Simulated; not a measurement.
**Report: KTaO₃ (Pm-3m), uniaxial stress along [110]**

Cell and atoms are relaxed with PBEsol to each stress (compression positive); bands and masses by PBEsol with spin-orbit coupling, rigid bands (plane waves, PAW). Strains are changes of length against the unloaded cell.

```
CELL_PARAMETERS angstrom
      3.98530     0.00000     0.00000
      0.00000     3.98530     0.00000
      0.00000     0.00000     3.98530
ATOMIC_POSITIONS crystal
  K  0.50000 0.50000 0.50000
  Ta 0.00000 0.00000 0.00000
  O  0.00000 0.50000 0.00000
  O  0.50000 0.00000 0.00000
  O  0.00000 0.00000 0.50000
```

| stress (GPa) | strain [110] (%) | strain [1−10] (%) | strain [00−1] (%) | gap (eV) | mean mₑ* |
|---|---|---|---|---|---|
| -2.00 | 0.70 | -0.30 | -0.07 | 1.978 | 0.47 |
| -1.00 | 0.35 | -0.15 | -0.03 | 1.989 | 0.46 |
| 0 | 0 | 0 | 0 | 1.998 | 0.45 |
| 1.00 | -0.35 | 0.15 | 0.03 | 1.995 | 0.46 |

[110] is the direction of the load. Masses are conductivity masses at 300 K in electron masses, harmonic means over x, y and z.

From the two loads next to zero, find the Young modulus and the ratio of transverse to axial strain, taking [1−10].

Between -1.00 and 1.00 GPa the strain along [110] changes by -0.70 % and that along [1−10] by 0.30 %. The modulus is 2.00/0.0070 = 290 GPa and the ratio of the strains 0.43 (PBEsol, atoms relaxed).

How fast does the gap move on either side of zero load?

Under tension, (1.978 − 1.998) eV over -2.00 GPa = 10 meV/GPa, or about -2.9 eV per unit strain; under compression, (1.995 − 1.998) eV over 1.00 GPa = -3 meV/GPa, or about 0.9 eV per unit strain. The two slopes part by 13 meV/GPa; each band edge is resolved to about 0.002 eV, too fine to explain that difference, so the gap doesn't move at one rate through zero load. The small fall under compression is itself near the resolution.

Masses are those of dilute carriers in rigid bands with one relaxation time, without polarons. Third decimals of gaps are kept for the arithmetic. Every relaxation keeps the starting phase (space group Cmmm under this load), so a transition, a distortion that breaks the symmetry or fracture can't show.
